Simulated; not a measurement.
```
KRb2ScCl6
1.0
    0.00000     5.37314     5.37314
    5.37314     0.00000     5.37314
    5.37314     5.37314     0.00000
K Rb Sc Cl
1 2 1 6
Direct
  0.50000   0.50000   0.50000
  0.75000   0.75000   0.75000
  0.25000   0.25000   0.25000
  0.00000   0.00000   0.00000
  0.77097   0.22903   0.22903
  0.22903   0.77097   0.77097
  0.22903   0.77097   0.22903
  0.77097   0.22903   0.77097
  0.22903   0.22903   0.77097
  0.77097   0.77097   0.22903
```

The cell is a database entry relaxed within its symmetry; it need not be the phase found at ambient conditions. Dynamical quadrupoles are not included in the interpolation of the phonons between the solved wave vectors.

Problem. Is this relaxed cell dynamically stable according to harmonic phonons (finite displacements on a 2×2×2 mesh, PBEsol density-functional theory (plane waves, PAW), k mesh 4×4×4)? If not, where is the strongest instability?

Solution. No. The softest mode is 54i cm⁻¹ at q = (0.000, 0.000, 0.000) in fractions of the reciprocal vectors of this cell, practically level with the 53.9i cm⁻¹ at q = (0.000, -0.500, -0.500) and its equivalents, so the order of these two is not settled; 8 of the 8 wave vectors of the mesh carry a mode beyond 15i cm⁻¹.

The PAW data sets were generated under PBE and serve the other functionals too.

The program is a code for electronic structure.
